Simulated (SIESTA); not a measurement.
SIESTA run on Pt3Ti (P1, 4 atoms in the cell): relaxation of cell and atoms.

Method: GGA PBE, numerical atomic orbitals DZP, PseudoDojo PBE standard norm-conserving potentials (rewritten from UPF to PSML) in SIESTA.

```xyz
4
Lattice="3.9200 0.0000 0.0000 0.0000 3.9200 0.0000 0.0000 0.0000 3.9200" Properties=species:S:1:pos:R:3 pbc="T T T"
Ti    -0.0109     0.0075     0.0003
Pt     0.0048     1.9865     1.9825
Pt     1.9321    -0.0155     1.9182
Pt     1.9940     1.9415     0.0190
```

Reference input (self-consistent single point, DFT, GGA PBE, numerical atomic orbitals DZP, PseudoDojo PBE standard norm-conserving potentials (rewritten from UPF to PSML)): XC.functional = GGA; XC.authors = PBE; potentials = PseudoDojo PBE standard; PAO.BasisSize = DZP; PAO.EnergyShift = 0.01 Ry; MeshCutoff = 300 Ry; kgrid.MonkhorstPack = 7 7 7; OccupationFunction = MP; OccupationMPOrder = 0; ElectronicTemperature = 272 meV; MaxSCFIterations = 150; SCF.Mixer.Method = Broyden. This run's input differs from it in these lines:

```diff
@@ -44,2 +44,7 @@
 Diag.ParallelOverK           true
+MD.TypeOfRun                 Broyden
+MD.Steps                     40
+MD.MaxForceTol               0.02 eV/Ang
+MD.VariableCell              true
+MD.MaxStressTol              0.05 GPa
 WriteForces                  true
```

Log, with long lists cut:

```
        iscf     Eharris(eV)        E_KS(eV)     FreeEng(eV)     dDmax    Ef(eV) dHmax(eV)
   scf:    1   -12054.762482   -12207.233766   -12207.373109  1.244174 -0.708223 29.761086
   scf:    2   -12260.898696   -12270.059629   -12270.080270  1.181273 -0.620757 12.081679
   scf:    3   -12273.539250   -12271.892114   -12271.920900  0.089449 -0.856740  8.830744
   scf:    4   -12233.854072   -12262.125885   -12262.338775  0.457304 -2.824280 18.155335
   scf:    5   -12269.739357   -12274.789951   -12274.828929  0.284665 -2.210245  3.938294
   [... 5 lines left out ...]
   scf:   11   -12275.355766   -12275.357839   -12275.422415  0.007888 -2.375752  0.016986
   scf:   12   -12275.357471   -12275.357666   -12275.422426  0.000431 -2.376955  0.008086
   scf:   13   -12275.357764   -12275.357716   -12275.422428  0.000082 -2.376824  0.001982
   scf:   14   -12275.357736   -12275.357726   -12275.422428  0.000022 -2.376804  0.000687
SCF Convergence by DM+H criterion
max |DM_out - DM_in|         :     0.0000215702
max |H_out - H_in|      (eV) :     0.0006871708
SCF cycle converged after 14 iterations

Using DM_out to compute the final energy and forces

siesta: E_KS(eV) =           -12275.3577

siesta: E_KS - E_eggbox =    -12275.3577

siesta: Atomic forces (eV/Ang):
     1    0.064195   -0.024433   -0.049132
     2   -0.052481   -0.364906   -0.028680
     3    0.274611    0.323722    0.566022
     4   -0.293676    0.053229   -0.484713
   Tot   -0.007351   -0.012389    0.003498
   Max    0.566022
   Res    0.284089    sqrt( Sum f_i^2 / 3N )
   Max    0.566022    constrained

Stress tensor Voigt[x,y,z,yz,xz,xy] (kbar):      -25.37      -28.54      -25.46        0.68        1.12       -2.40
(Free)E + p*V (eV/cell)   -12274.4278
   [... lines left out ...]
siesta: Pressure (static):         26.45656106  kBar
siesta: Pressure (total):         26.45656106  kBar
No target stress found, assuming hydrostatic MD.TargetPressure.
Target stress (kBar)
outcell: Cell volume (Ang**3)        :     60.7596
        iscf     Eharris(eV)        E_KS(eV)     FreeEng(eV)     dDmax    Ef(eV) dHmax(eV)
siesta: Pressure (static):          0.33829593  kBar
siesta: Pressure (total):          0.33829593  kBar
outcell: Cell volume (Ang**3)        :     60.7596
siesta: FreeEng =    -12275.459700
   [... lines left out ...]
              0.305   1.680   1.544   1.714   1.544   1.630   0.030   0.078

              0.064   0.078   0.072

mulliken: Qtot =       66.000

Mulliken Atomic Populations:
Atom #   charge [q] valence [e]  Species
     1    -0.010369   12.010369  Ti
     2     0.003428   17.996572  Pt
     3     0.003516   17.996484  Pt
     4     0.003425   17.996575  Pt
 Total     0.000000
```

The run converged. 

Summary of the result:
```
Property                                                                          Result
------------------------------------  --------------------------------------------------
Free energy E − TS                                                        -12275.4597 eV
Fermi level (on the code's own zero)                                            -2.41 eV
Pressure                                                                        0.03 GPa
Largest force (vector length)                                                 0.010 eV/Å
Final cell                            a = c = 3.9312 Å, b = 3.9315 Å, α = β = γ = 90.00°
Final volume per atom                                                           15.19 Å³
Relaxation steps                                                                       7
```

The starting cell has typed, rounded lattice constants, without a prior relaxation at this level. Its atoms were displaced at random from the sites of space group no. 221. Spin polarisation is off. Values carry the incompleteness of an atom-centred basis.

Cost on one core of a shared machine: roughly 2 min.
